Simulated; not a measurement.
Where the default PAW files enter, the runs use the earlier of the program's two default sets.

Crystal: Rb2TiCl6 (Fm-3m, not sure to be the ambient phase, 9 atoms a cell, 27.7 Å³ an atom); both levels run on this one cell.

Complex bands along the normal of (111) by the program (plane waves, PAW, no spin-orbit coupling). r2SCAN gives a gap of 2.45 eV and a slowest mid-gap decay of 0.355 1/Å.

### Question
What does PBE give on the same cell, and what does that do to the current through 2 nm?

### Answer
Gap 2.15 eV, κ = 0.333 1/Å. The mid-gap transmission through 2 nm changes by exp(2 × 20 × (0.355 − 0.333)) = a factor of 2.4 against r2SCAN.

The program is a code for electronic structure.
